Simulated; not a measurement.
Functionals compared on H on the 1x1 (0001) surface of WC-type WN (cut with top plane W), one in a 2x2 cell, started at the site 'hollow W-W-W', in the program (plane waves, PAW). The structure was relaxed with PBE; the other rows are single points on it, each with its references at the same level. Cutoff 420 eV.

Set-up: 29 atoms, 8.6 Å thick at the start under the adsorbate (thin: gaps and levels are the slab's own); mesh 6x6x1; 0.1 eV smearing; dipole correction on; 12 atoms held, the rest relaxed; symmetry of the start imposed; no spin, no spin-orbit, no U, no dispersion correction. At the end it is bonded to 3 W. In PBE it is, or lies within 0.03 eV of, the lowest of the starts that converged. These notes are the PBE run's. Adsorption energies are against ½ H2(g). A negative adsorption energy means that the adsorbate is more stable on the surface than in its reference.

| functional | adsorption energy (eV) | work function of the top face (eV) | change of the work function (eV) | rough cost of the single point |
|---|---|---|---|---|
| PBE | -0.94 | 5.04 | -0.13 | – |
| RPBE | -0.79 | 4.91 | -0.12 | about 110 core-seconds (a rough figure) |

The program is a first-principles code.
